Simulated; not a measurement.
Predicting a run: zincblende AlN (F-43m), biaxial stress in the (001) plane (tension)

Cell and atoms relaxed with PBEsol to each stress σ (compression positive); gaps by r2SCAN with spin-orbit coupling, rigid bands (plane waves, PAW). Unloaded cell: a = b = c = 3.0955 Å, α = β = γ = 60.00°.

```json
[
 {"σ (GPa)": "0", "strain along [100] (%)": "0", "gap (eV)": "3.931"},
 {"σ (GPa)": "-4.50", "strain along [100] (%)": "1.81", "gap (eV)": "3.716"},
 {"σ (GPa)": "-9.00", "strain along [100] (%)": "4.04", "gap (eV)": "3.500"},
 {"σ (GPa)": "-18.00", "strain along [100] (%)": "10.09", "gap (eV)": "3.334"}
]
```

Task: Fit E_g = 3.931 eV + aσ + bσ² and ε = cσ + dσ² to the loaded rows by least squares.

Result: a = 0.0589 eV/GPa, b = 0.00142 eV/GPa²; c = -0.342 %/GPa, d = 0.0121 %/GPa².

Task: One run was withheld, at σ = -13.50 GPa. Predict its gap and its strain along [100], then set them beside the run.

Result: E_g = 3.931 + (0.0589)(-13.50) + (0.00142)(-13.50)² = 3.395 eV and ε = (-0.342)(-13.50) + (0.0121)(-13.50)² = 6.82 %. The run gave 3.334 eV and 6.89 %, misses of 0.061 eV and 0.07 percentage points. The gap's miss is well over the 0.01 eV to which gaps are resolved, so a quadratic doesn't describe this series.

Gaps are resolved to about 0.01 eV; third decimals are kept for the arithmetic. Every relaxation keeps the zincblende phase (space group I-4m2 under this load), so a transition, a distortion that breaks the symmetry or fracture can't show.

AlN (F-43m) is not the form stable at room temperature and pressure; it is a metastable, high-pressure, high- or low-temperature or hypothetical form.
